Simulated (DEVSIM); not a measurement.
Device: TiN/SiO2/p-Si capacitor, at 300 K.

| layer (left to right) | material | thickness (nm) | Na (cm⁻³) |
|---|---|---|---|
| 1 | SiO2 | 8.30 | - |
| 2 | Si | 14000 | 1.7e15 |

Metal gate on the left, work function 4.7 eV. Fixed charge at the semiconductor interface -7.2e10 cm⁻² (in units of +e); no interface traps.

This is a model device: material constants are rounded textbook-type values typed into the input, and sizes, dopings and lifetimes were drawn at random. Values at 300 K.

| parameter | SiO2 | Si |
|---|---|---|
| gap (eV) | 9 | 1.124 |
| affinity (eV) | 0.9 | 4.05 |
| permittivity | 3.9 | 11.7 |
| Nc (cm⁻³) | - | 2.86e19 |
| Nv (cm⁻³) | - | 3.1e19 |

Model (solved in DEVSIM): 1D Poisson equation in equilibrium, Boltzmann statistics, complete ionisation; no quantum confinement or tunnelling. Metal contacts follow the ideal Schottky-Mott rule: no Fermi-level pinning, no interface dipoles.

The SiO2 thickness was swept, all else fixed.

| SiO2 thickness (μm) | threshold voltage (band bending 2φF) (V) | capacitance of the dielectric stack (μF/cm²) | flat-band voltage (V) | minimum of the low-frequency capacitance (μF/cm²) |
|---|---|---|---|---|
| 0.0033 | … | 1.05 | -0.21 | 0.0172 |
| 0.0046 | 0.44 | 0.751 | -0.21 | 0.0172 |
| 0.0058 | 0.45 | 0.595 | -0.20 | 0.0173 |
| 0.0071 | 0.46 | 0.486 | -0.20 | 0.0173 |
| 0.0083 | 0.47 | 0.416 | -0.19 | 0.0169 |
| 0.01 | 0.49 | 0.345 | -0.19 | 0.0165 |

Task: What belongs in the gaps?

Result: 
- 0.0033, threshold voltage (band bending 2φF) (V): 0.43
